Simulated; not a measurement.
Results of PBE (plane waves, PAW) for cubic perovskite KZnF₃.

Numerical settings: plane-wave cutoff 520 eV, 8×8×8 k mesh, Fermi–Dirac smearing 0.01 eV, scalar-relativistic PAW data made under PBE.

A third-order Birch–Murnaghan fit to the energies gives V0 = 14.063 Å³/atom, B0 = 69.9 GPa, B′ = 4.7.

| V (Å³/atom) | P (GPa) |
|---|---|
| 13.219 | 5.00 |
| 13.501 | 3.14 |
| 13.782 | ? |
| 14.063 | 0.00 |
| 14.344 | ? |
| 14.626 | -2.50 |
| 14.907 | ? |

### Question
Estimate the withheld pressures from this fit; the answers are the runs' own values.

### Answer

- 13.782, P (GPa): 1.48
- 14.344, P (GPa): -1.32
- 14.907, P (GPa): -3.56

The formula P = (3/2) B0 (x^(7/3) − x^(5/3)) [1 + (3/4)(B′ − 4)(x^(2/3) − 1)] with x = V0/V meets the computed pressures within 0.01 GPa when these rounded values are put in.

Measured, for comparison: bulk modulus 80 GPa (temperature not stated, not corrected to a static lattice, (C11+2C12)/3; as tabulated in Vaitheeswaran et al. (2016), arXiv:1609.00541); equilibrium volume per atom 13.34 Å³/atom (room temperature, not corrected to a static lattice; as tabulated in Dubrovin et al. (2021), arXiv:2110.13026). Computed less measured: bulk modulus -13 %, equilibrium volume per atom +5.4 %.

Note: the relaxation could not lower the start's symmetry, so the cell can be a saddle point above a distorted one.

Computed values are for the static lattice.
